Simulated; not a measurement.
**fcc Pd: the defect Pd vacancy + C interstitial**

Level of theory: PBE, PAW (plane waves to 420 eV). Cell and caveats: 32-site cell; 6×6×6 shifted k-points; start: the Pd site; off centre in the vacancy; energies good to tenths of an eV; the relaxation kept the symmetry of the starting site; relaxed from one start, so a lower configuration may exist.

Neighbours after relaxation, in Å: of the emptied site: C 2.06; of the C atom: Pd 1.96, Pd 1.98, Pd 1.98, Pd 1.98, Pd 1.98.

Formation energies E_f are those of the neutral cell. Chemical conditions: host crystal and elements as references (Δμ(Pd) = 0.00 eV, Δμ(C) = 0.00 eV; C taken from its element, since no compound that bounds it was computed at this level; only phases computed here count, gases as isolated molecules at 0 K). Reference phases: C: graphite, Pd: fcc Pd.

The name describes the start; the neighbours show where the atoms ended.

| charge | moment (μB) | point group | largest move off a lattice site (Å) | E_f, host crystal and elements as references (eV) |
|---|---|---|---|---|
| 0 | not spin-polarised | C4v | 0.08 | 1.64 |

Point groups are those of the whole cell at tolerances of 0.03 and 0.1 Å ("near" where only the looser one holds); none is given for unsettled states.
